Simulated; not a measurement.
**Unnamed-code run on HgI2 (Cmc2_1, 6 atoms in the cell): self-consistent single point**

Computed with LDA (PW92), default PAW files made with PBE (plane waves; the unnamed code).

This input was run:

Unnamed-code input:
```yaml
crystal:
  lattice:
    - [2.47054000, -3.70807100, 0.00000000]
    - [2.47054000, 3.70807100, 0.00000000]
    - [0.00000000, 0.00000000, 13.92667700]
  atoms:
    - { symbol: Hg, position_ang: [2.47054000, -1.16070038, 0.01740835] }
    - { symbol: Hg, position_ang: [2.47054000, 1.16070038, 6.98074685] }
    - { symbol: I, position_ang: [2.47054000, -0.76126698, 8.78912585] }
    - { symbol: I, position_ang: [2.47054000, 0.76126698, 1.82578735] }
    - { symbol: I, position_ang: [2.47054000, 3.07792141, 5.16596157] }
    - { symbol: I, position_ang: [2.47054000, -3.07792141, 12.12930007] }
basis:
  ecutwfc: 420.0 eV
kpoints:
  mp_grid: { grid: [5, 5, 1] }
hamiltonian:
  xc: lda
  pseudopotentials: { kind: paw }
scf:
  occupations: { method: fermi_dirac, width: 0.02 eV }
output:
  forces: true
  eigenvalues: true
  stress: true
```

The program printed (abridged):

```
WARN dft: RAYON_NUM_THREADS=1 ignored (pool sized by the plan → 1); use --threads N
Pseudopotentials: kind: paw
Pseudopotential: Hg, paw, valence charge 20
Pseudopotential: I, paw, valence charge 17
Crystal: 6 atoms, lattice volume = 255.163 Å³
Basis set: ecut = 420 eV, 5007 PW (Γ)
Bands: 65, of which v1, the nominal top of the filled ones, is band 54 counted from 1 (53 counted from 0)
Symmetry: 4 space group operations
Space group: Cmc21 (ITA 36), of the structure as read, at distance tolerance 6.3e-5 Å
k-points: 9 of 25
PAW frozen core: Hg, regenerated for the run's functional, and the local potential with it
PAW frozen core: I, regenerated for the run's functional, and the local potential with it
Initial density: superposition of atomic densities (neutral atoms: chi_scale 0, normalization atom), corrected by the library's trained network
Initial wavefunctions: pseudopotential atomic-orbital guess
Eigensolver: davidson
Functional: x = slater, c = lda
SCF iter   1: F=—  HF=-56469.449605 eV  |F-HF|=—  |Δ(HF+E_count)|=         —  Δρ=4.09e-3  dr2=2.04e-2  ethr=1.77e-3  ⟨swp⟩=8.2  Hψ=2525  notcnv=0  defer=8
all-band conjugate gradients solve this SCF's bands
preconditioner: auto → Resta (q_TF=auto, 2.364 Å⁻¹)
SCF iter   2: F=—  HF=-56469.447416 eV  |F-HF|=—  |Δ(HF+E_count)|=   2.19e-3  Δρ=2.14e-3  dr2=7.88e-3  ethr=1.89e-5  ⟨swp⟩=2.3  Hψ=973  notcnv=0  defer=42
SCF iter   3: F=—  HF=-56469.446371 eV  |F-HF|=—  |Δ(HF+E_count)|=   1.04e-3  Δρ=5.00e-4  dr2=1.07e-3  ethr=7.30e-6  ⟨swp⟩=2.7  Hψ=711  notcnv=0  defer=42
SCF iter   4: F=—  HF=-56469.446217 eV  |F-HF|=—  |Δ(HF+E_count)|=   1.54e-4  Δρ=1.54e-4  dr2=1.08e-4  ethr=9.86e-7  ⟨swp⟩=2.0  Hψ=725  notcnv=0  defer=42
SCF iter   5: F=—  HF=-56469.446225 eV  |F-HF|=—  |Δ(HF+E_count)|=   7.35e-6  Δρ=4.63e-5  dr2=8.12e-6  ethr=1.00e-7  ⟨swp⟩=2.0  Hψ=636  notcnv=0  defer=42
SCF iter   6: F=—  HF=-56469.446248 eV  |F-HF|=—  |Δ(HF+E_count)|=   2.37e-5  Δρ=1.36e-5  dr2=8.47e-7  ethr=7.51e-9  ⟨swp⟩=2.0  Hψ=777  notcnv=0  defer=42
SCF iter   7: F=-56469.446249 eV  HF=-56469.446249 eV  |F-HF|=1.75e-8  |Δ(HF+E_count)|=   4.70e-7  Δρ=3.75e-6  dr2=5.58e-8  ethr=9.26e-11  ⟨swp⟩=11.8  Hψ=3018  notcnv=0
SCF 1 converged in 7 iterations: F = -56469.446249 eV  dr2 = 5.58e-8
SCF converged after 7 iterations
Free energy (F): -56469.446249 eV
Harris-Foulkes:  -56469.446249 eV  (|F-HF|=1.75e-8)
Internal energy: -56469.446249 eV  (E = F + TS)
E sigma→0 (E₀):  -56469.446249 eV
Fermi energy:    5.255886 eV
--- Per-component energies (eV) ---
  E_band       = -2740.053624
  E_kinetic    = 1962.868529
  E_local      = -16662.759398  (includes V_loc(G=0)·N_el)
  E_nonlocal   = -182.189646
  E_hartree    = 7872.910460
  E_xc         = -943.141807
  E_vxc        = -1033.395618  (∫ρ·V_xc dr)
  E_paw        = -37948.372285  (= ΣΔE_a)
  E_vpaw       = -2570.406815  (= ΣTr[D̂ρ^β])
  E_aug_tail   = 0.001922  (compensation charges beyond the density's cutoff)
  E_ewald      = -10573.041069
  E_core_change = 4.277046  (= ΣΔE_core)
  E_smearing   = -0.000000  (= −TS)
  E_closure    = -0.000000  (closes the sum)
  Σ components = -56469.446249   (vs F -56469.446249, Δ=0.00e0)
--- Forces (eV/Å), atoms counted from 1 ---
  atom   1  Hg     0.00000000     0.00331015     0.00211342
  atom   2  Hg     0.00000000    -0.00331015     0.00211342
  atom   3  I      0.00000000     0.07177602    -0.18848662
  atom   4  I      0.00000000    -0.07177602    -0.18848662
  atom   5  I      0.00000000    -0.09433283     0.18636733
  atom   6  I      0.00000000     0.09433283     0.18636733
  max |Σ_I F_I| component: 1.17e-5 eV/Å
--- Stress (GPa, compression-positive) ---
       -1.368913       0.000000      -0.000000
        0.000000      -1.909224      -0.000000
       -0.000000      -0.000000      -1.904694
  P = ⅓ Tr σ = -1.7276 GPa (-17.276 kbar)
  The stress holds the Pulay correction. Without it, at fixed plane waves, as pw.x and ABINIT print it: P = -1.7546 GPa
--- Band table (eV; the first three rows and the last of 9) ---
  k-point 0: bands = ["-109.7750", "-109.7750", "-58.2121", "-58.2121", "-58.0134", "-58.0134", "-58.0098", "-58.0098", "-39.6307", "-39.6306", "-39.6272", "-39.6271", "-39.5644", "-39.5644", "-39.5575", "-39.5575", "-39.5573", "-39.5573", [...]
  k-point 1: bands = ["-109.7750", "-109.7750", "-58.2121", "-58.2121", "-58.0134", "-58.0134", "-58.0098", "-58.0098", "-39.6307", "-39.6306", "-39.6272", "-39.6271", "-39.5644", "-39.5644", "-39.5575", "-39.5574", "-39.5573", "-39.5573", [...]
  k-point 2: bands = ["-109.7750", "-109.7750", "-58.2121", "-58.2121", "-58.0135", "-58.0135", "-58.0098", "-58.0098", "-39.6307", "-39.6307", "-39.6272", "-39.6271", "-39.5643", "-39.5643", "-39.5575", "-39.5574", "-39.5573", "-39.5572", [...]
  k-point 8: bands = ["-109.7750", "-109.7750", "-58.2121", "-58.2121", "-58.0135", "-58.0135", "-58.0098", "-58.0098", "-39.6308", "-39.6307", "-39.6273", "-39.6272", "-39.5643", "-39.5642", "-39.5573", "-39.5573", "-39.5572", "-39.5572", [...]
```

The run converged in 7 iterations.

The starting cell comes from a database of computed structures (which also holds hypothetical and non-ambient phases and stackings), without a prior relaxation at this level. Its lattice was rescaled by up to half a per cent. Spin-orbit coupling is off. The unnamed code's pressure includes its estimate of the finite-basis (Pulay) stress.
